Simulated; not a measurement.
Cubic perovskite LaAlO3 (cubic high-temperature phase), treated with RPBE (PAW).

Input:

Input:
```yaml
crystal:
  lattice:
    - [3.8426511081, 0.0, 0.0]
    - [0.0, 3.8426511081, 0.0]
    - [0.0, 0.0, 3.8426511081]
  atoms:
    - { symbol: La, position: [0.0, 0.0, 0.0] }
    - { symbol: Al, position: [0.5, 0.5, 0.5] }
    - { symbol: O, position: [0.5, 0.0, 0.5] }
    - { symbol: O, position: [0.0, 0.5, 0.5] }
    - { symbol: O, position: [0.5, 0.5, 0.0] }
basis:
  ecutwfc: 520
  ecutrho_ratio: 4
  xc_grid: 2
kpoints:
  mp_grid: { grid: [10, 10, 10] }
  band_path:
    path:
      - [0.0, 0.0, 0.0]
      - [0.0, 0.0625, 0.0]
      - [0.0, 0.125, 0.0]
      - [0.0, 0.1875, 0.0]
      - [0.0, 0.25, 0.0]
      - [0.0, 0.3125, 0.0]
      - [0.0, 0.375, 0.0]
      - [0.0, 0.4375, 0.0]
      - [0.0, 0.5, 0.0]
      - [0.0625, 0.5, 0.0]
      - [0.125, 0.5, 0.0]
      - [0.1875, 0.5, 0.0]
      - [0.25, 0.5, 0.0]
      - [0.3125, 0.5, 0.0]
      - [0.375, 0.5, 0.0]
      - [0.4375, 0.5, 0.0]
      - [0.5, 0.5, 0.0]
      - [0.454545, 0.454545, 0.0]
      - [0.409091, 0.409091, 0.0]
      - [0.363636, 0.363636, 0.0]
      - [0.318182, 0.318182, 0.0]
      - [0.272727, 0.272727, 0.0]
      - [0.227273, 0.227273, 0.0]
      - [0.181818, 0.181818, 0.0]
      - [0.136364, 0.136364, 0.0]
      - [0.090909, 0.090909, 0.0]
      - [0.045455, 0.045455, 0.0]
      - [0.035714, 0.035714, 0.035714]
      - [0.071429, 0.071429, 0.071429]
      - [0.107143, 0.107143, 0.107143]
      - [0.142857, 0.142857, 0.142857]
      - [0.178571, 0.178571, 0.178571]
      - [0.214286, 0.214286, 0.214286]
      - [0.25, 0.25, 0.25]
      - [0.285714, 0.285714, 0.285714]
      - [0.321429, 0.321429, 0.321429]
      - [0.357143, 0.357143, 0.357143]
      - [0.392857, 0.392857, 0.392857]
      - [0.428571, 0.428571, 0.428571]
      - [0.464286, 0.464286, 0.464286]
      - [0.5, 0.5, 0.5]
      - [0.454545, 0.5, 0.454545]
      - [0.409091, 0.5, 0.409091]
      - [0.363636, 0.5, 0.363636]
      - [0.318182, 0.5, 0.318182]
      - [0.272727, 0.5, 0.272727]
      - [0.227273, 0.5, 0.227273]
      - [0.181818, 0.5, 0.181818]
      - [0.136364, 0.5, 0.136364]
      - [0.090909, 0.5, 0.090909]
      - [0.045455, 0.5, 0.045455]
      - [0.5, 0.5, 0.4375]
      - [0.5, 0.5, 0.375]
      - [0.5, 0.5, 0.3125]
      - [0.5, 0.5, 0.25]
      - [0.5, 0.5, 0.1875]
      - [0.5, 0.5, 0.125]
      - [0.5, 0.5, 0.0625]
    npoints: 1
hamiltonian:
  xc: rpbe
  dispersion: none
  pseudopotentials: { kind: paw }
scf:
  occupations: { method: fermi_dirac, width: 0.01 }
  convergence: { dr2_threshold: 0.0000000005 }
output:
  forces: true
  stress: true
  eigenvalues: true
  write_bands: true
```

Excerpt of the program's output:

```
Crystal: 5 atoms, lattice volume = 56.740 Å³
Basis set: ecut = 520 eV, 1551 PW (Γ), exchange–correlation on 60×60×60 points (8 copies of the dense FFT grid, shifted against one another)
Bands: 21, of which v1, the nominal top of the filled ones, is band 16 counted from 1 (15 counted from 0)
Symmetry: 48 space group operations
Space group: Pm-3m (ITA 221), of the structure as read, at distance tolerance 3.8e-5 Å
k-points: 56 of 1000
Functional: x = rpbe, c = pbe(β = 0.06672455060314922)
SCF iter   1: F=—  HF=-8516.335906 eV  |F-HF|=—  |Δ(HF+E_count)|=         —  Δρ=3.00e-3  dr2=3.77e-3
SCF iter   2: F=—  HF=-8516.335910 eV  |F-HF|=—  |Δ(HF+E_count)|=   4.32e-6  Δρ=1.68e-3  dr2=6.51e-4
  ...
SCF iter   7: F=—  HF=-8516.336498 eV  |F-HF|=—  |Δ(HF+E_count)|=   2.08e-8  Δρ=1.61e-6  dr2=2.67e-9
SCF iter   8: F=-8516.336498 eV  HF=-8516.336498 eV  |F-HF|=1.82e-12  |Δ(HF+E_count)|=   1.41e-9  Δρ=3.38e-7  dr2=6.10e-11
SCF 1 converged in 8 iterations: F = -8516.336498 eV  dr2 = 6.10e-11
SCF converged after 8 iterations
Free energy (F): -8516.336498 eV
Internal energy: -8516.336498 eV  (E = F + TS)
E sigma→0 (E₀):  -8516.336498 eV
Fermi energy:    12.774376 eV
--- Forces (eV/Å), atoms counted from 1 ---
  atom   1  La    -0.00000000    -0.00000000     0.00000000
  atom   2  Al     0.00000000    -0.00000000     0.00000000
  atom   3  O      0.00000000    -0.00000000     0.00000000
  atom   4  O      0.00000000     0.00000000     0.00000000
  atom   5  O      0.00000000    -0.00000000     0.00000000
--- Stress (GPa, compression-positive) ---
       -0.000057       0.000000       0.000000
        0.000000      -0.000057       0.000000
        0.000000       0.000000      -0.000057
  P = ⅓ Tr σ = -0.0001 GPa (-0.001 kbar)
```

The PAW data were made under PBE.

Note: held by symmetry at 0 K, a high-temperature phase can be a saddle point.
